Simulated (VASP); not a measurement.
# SrCl2: band gap against strain

SrCl2 (fluorite, Fm-3m, 29.066 Å³/atom and stress up to 0.07 GPa in the relaxed cell, cube axes along x, y and z) under an equal strain ε along x and y, with z held. PBE in VASP (plane waves, PAW), 480 eV, 8×8×8 Γ-centred mesh, Gaussian smearing 0.05 eV; ions are relaxed, or left where forces stay under 0.02 eV/Å, within the symmetry of each cell. Gaps are the smallest on the run's k-mesh, which can miss an edge that lies off it, without spin-orbit coupling; in all rows the valence edge lies at about 0.9 Å⁻¹ from Γ and the conduction edge at Γ.

Here s stands for strain and Eg for gap.

| strain (%) | gap (eV) |
|---|---|
| -3.00 | ? |
| -1.50 | 5.31 |
| -1.00 | 5.29 |
| -0.50 | 5.26 |
| 0.00 | 5.23 |

Using a straight line, estimate the missing Eg at s = -3.00 from the other rows, showing the fit.

Means: s -0.75000, Eg 5.272. About the means, the sum of products is -0.067500 and the sum of squares of s is 1.2500; the slope is their ratio. Least squares gives Eg = 5.232 - 0.0540·s. Residuals (row less fit): -0.003, 0.004, 0.001, -0.002; standard error 0.004 (degrees of freedom: 2). Over these rows the gap moves by -5.4 ± 0.3 eV per unit strain. At the withheld row, Eg = 5.232 - 0.0540 × (-3.0) = 5.394 eV. The calculation gives 5.36 eV, 0.034 eV below the prediction (26.2 % of the range of Eg in the table). The row lies outside the fitted rows, so this is an extrapolation. The scatter of the fitted rows lies at the last printed digit.

A polynomial of degree 2 through the 6 other runs of the series gives 5.36 there, so most of the miss is curvature that the fit leaves out. Rows are the converged runs of the series near zero and its far end, less any whose ions stayed unrelaxed beside relaxed ones; series whose fitted rows scatter by over a few per cent of the range, as at a crossing or softening among them, aren't shown in this form. Most that stay on the fit to the last digits aren't either.
